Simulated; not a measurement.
The reference is Ge in the diamond structure (space group Fd-3m, No. 227; a = 5.762 Å). Axes: x, y, z lie along the cube axes.

Level of theory: PBE (PAW, spin-orbit coupling left out).

Strains are applied to the cell and any free atomic positions relax; under biaxial strain the out-of-plane vector relaxes too.

One change was made to it. Results:

```json
[
 {"quantity": "pressure (mean of the normal stresses, compression positive)", "base": "0.0 GPa", "after": "-1.7 GPa"},
 {"quantity": "energy relative to the base (free energy F)", "base": "0 meV/atom", "after": "+9.9 meV/atom"},
 {"quantity": "shortest interatomic distance", "base": "2.495 Å", "after": "2.522 Å"}
]
```

Problem. What was done to the base?
(A) biaxial strain −2.50 %, plane normal [001], relaxed out of plane
(B) biaxial strain +2.00 %, plane normal [001], relaxed out of plane
(C) biaxial strain +2.50 %, plane normal [001], relaxed out of plane

Solution. C, biaxial strain +2.50 %, plane normal [001], relaxed out of plane. For comparison, the energy relative to the base in the other runs: biaxial strain −2.50 %, plane normal [001], relaxed out of plane gives +11 meV/atom; biaxial strain +2.00 %, plane normal [001], relaxed out of plane gives +6.4 meV/atom.

No phonon test of stability was made.
